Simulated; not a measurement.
# Al, response to strain

The parent structure is Al in the fcc (Cu type) structure (space group Fm-3m, No. 225; a = 3.994 Å; relaxed with 0.1 eV smearing). Axes: x, y, z lie along the cube axes.

Strains are applied to the cell and any free atomic positions relax; under biaxial strain the out-of-plane vector relaxes too.

All numbers come from r2SCAN (PAW; 500 eV plane waves; without spin-orbit coupling).

Notes on the quantities. energy relative to the base: free energy F; pressure: mean of the normal stresses, compression positive.

| variant | energy relative to the base | pressure | space group | shortest interatomic distance |
|---|---|---|---|---|
| base | 0 meV/atom | 0.0 GPa | Fm-3m (No. 225) | 2.824 Å |
| biaxial strain −4.97 %, plane normal [111], relaxed out of plane | (withheld) | 8.2 GPa | R-3m (No. 166) | (withheld) |
| biaxial strain −3.83 %, plane normal [111], relaxed out of plane | +29 meV/atom | 5.7 GPa | R-3m (No. 166) | 2.716 Å |
| uniaxial strain ε_xx = +5.77 % | +20 meV/atom | -4.3 GPa | I4/mmm (No. 139) | 2.824 Å |
| uniaxial strain ε_zz = +3.91 % | +9.3 meV/atom | (withheld) | I4/mmm (No. 139) | 2.824 Å |
| tensor shear ε_yz = −1.43 % | +1.7 meV/atom | 0.1 GPa | Immm (No. 71) | 2.784 Å |

Problem. What belongs in the blanks?

Solution. 
- biaxial strain −4.97 %, plane normal [111], relaxed out of plane, energy relative to the base: +52 meV/atom
- biaxial strain −4.97 %, plane normal [111], relaxed out of plane, shortest interatomic distance: 2.684 Å
- uniaxial strain ε_zz = +3.91 %, pressure: -3.1 GPa

Stability against distortions was not tested.
